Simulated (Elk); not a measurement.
A self-consistent single point of CaF2 (Fm-3m, 3 atoms in the cell) with Elk.

Method of the run: PBE, all-electron FP-LAPW, Elk's shipped species files, APW+lo basis with extra local orbitals in Elk.

The change in words: lattice scaled by 0.98. Reference geometry:
```
CELL_PARAMETERS angstrom
      0.00000     2.76630     2.76630
      2.76630     0.00000     2.76630
      2.76630     2.76630     0.00000
ATOMIC_POSITIONS crystal
  Ca 0.00000 0.00000 0.00000
  F  0.75000 0.75000 0.75000
  F  0.25000 0.25000 0.25000
```

Reference input (self-consistent single point, DFT, PBE, all-electron FP-LAPW, Elk's shipped species files, APW+lo basis with extra local orbitals): xctype = 20; rgkmax = 8; stype = 0; swidth = 0.0001 Ha; ngridk = 7 7 7; tforce = true; gmaxvr = 18 1/bohr; lmaxapw = 10; lmaxo = 8; nxlo = 2; lorbcnd = true; lradstp = 2. This run's input differs from it in these lines:

```diff
@@ -52,5 +52,5 @@
 avec
-    0.0000000000    2.7662990000    2.7662990000
-    2.7662990000    0.0000000000    2.7662990000
-    2.7662990000    2.7662990000    0.0000000000
+    0.0000000000    2.7109730000    2.7109730000
+    2.7109730000    0.0000000000    2.7109730000
+    2.7109730000    2.7109730000    0.0000000000
```

The program printed (abridged):

```
│ Self-consistent loop started │
│ Loop number : 1 │
 total energy                :     -888.861229464
│ Loop number : 2 │
 total energy                :     -888.735601379
RMS change in Kohn-Sham potential (target) :   0.7858258218     (  0.1000000000E-05)
Absolute change in total energy (target)   :   0.1256280848     (  0.1000000000E-03)
│ Loop number : 3 │
 total energy                :     -888.306019149
RMS change in Kohn-Sham potential (target) :   0.7405311920     (  0.1000000000E-05)
Absolute change in total energy (target)   :   0.4609892513     (  0.1000000000E-03)
│ Loop number : 4 │
   [... lines left out ...]
Absolute change in total energy (target)   :   0.4567340530E-03 (  0.1000000000E-03)
│ Loop number : 14 │
 total energy                :     -880.482381898
RMS change in Kohn-Sham potential (target) :   0.4366272602E-06 (  0.1000000000E-05)
Absolute change in total energy (target)   :   0.1213632310E-03 (  0.1000000000E-03)
│ Loop number : 15 │
 total energy                :     -880.482378997
RMS change in Kohn-Sham potential (target) :   0.7441594869E-07 (  0.1000000000E-05)
Absolute change in total energy (target)   :   0.3324112265E-04 (  0.1000000000E-03)
Convergence targets achieved

│ Loop number : 16 │

Energies :
 Fermi                       :     0.197482730162E-01
 total energy                :     -880.482378316

Density of states at Fermi energy :   0.8627337660E-05
 (states/Hartree/unit cell)

Estimated indirect band gap :   0.2747705457
 from k-point     16 to k-point      1
Estimated direct band gap   :   0.2831421018
 at k-point      1

Charges :
 core                        :    14.00000000
 valence                     :    24.00000000
 interstitial                :    2.043302313
 muffin-tins (core leakage)
  species :    1 (Ca)
   atom    1                 :    18.06536833     (  0.5031757944E-07)
  species :    2 (F)
   atom    1                 :    8.945664679     (  0.8604383872E-10)
   atom    2                 :    8.945664679     (  0.8604383872E-10)
   [... lines left out ...]
   total force               :     0.00000000   -0.00000000   -0.00000000
   total magnitude           :     0.00000000
  atom :    2
   Hellmann-Feynman          :     0.00000000   -0.00000000   -0.00000000
   IBS                       :    -0.00000000    0.00000000    0.00000000
   total force               :    -0.00000000    0.00000000    0.00000000
   total magnitude           :     0.00000000
```

The run converged in 16 iterations. The count includes the last loop, which Elk runs after its targets are met. Against the reference run the total energy goes up by 9.2 meV/atom and the gap on the mesh goes from 7.115 to 7.477 eV.

The starting cell comes from a database of computed structures (which also holds hypothetical and non-ambient phases and stackings), without a prior relaxation at this level. Its lattice was rescaled by a random factor within 2.5 % of one. For this run, on top of that: lattice scaled by 0.98. Values depend on the basis (sphere radii, cutoffs, local orbitals), which need not be converged.
